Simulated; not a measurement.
**TiPt in the CsCl type structure (space group Pm-3m, No. 221)**

TiPt is modelled in the cubic space group Pm-3m (No. 221), the CsCl type structure, Pearson symbol cP2. Lattice parameters: a = 3.1405 Å, b = 3.1405 Å, c = 3.1405 Å, α = 90.00°, β = 90.00°, γ = 90.00°. Ti on 1b is coordinated by 8 Pt at 2.720 Å and 6 Ti at 3.140 Å. Pt on 1a has 8 Ti at 2.720 Å and 6 Pt at 3.140 Å. (Neighbours: up to the widest gap in distance over summed covalent radii, below 1.35, at either atom.)

The values are results of PBEsol, no spin-orbit coupling, not measurements. Settings: 15×15×15 k-points, 0.05 eV Fermi–Dirac smearing.

| Item | Result |
|---|---|
| Volume per atom | 15.49 Å³ |
| Density | 13.03 g/cm³ |
| Band gap | zero |
| Total energy | -7429.644 eV/atom (σ→0; compares only within this code and set-up) |

No phonon test of stability was made. All final runs are without spin polarisation.
